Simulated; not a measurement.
Bader charge (e) of the atoms of the slab's upper half, from the top down, for the (0001) surface of hcp Zr, clean 1x1 (bottom of the slab: a bare face, its two planes held).

The numbers are results of PBE (plane waves to 420 eV, PAW), not measurements.

Slab: 6 atoms, 12.9 Å thick at the start; k 13x13x1, smearing 0.1 eV, dipole-corrected; 2 atoms held, the rest relaxed; symmetry of the start imposed; no spin, no spin-orbit, no U.

```csv
atom,depth (Å),Bader charge (e)
Zr6,0.00,-0.12
Zr5,2.44,0.16
Zr4,5.07,-0.04
```
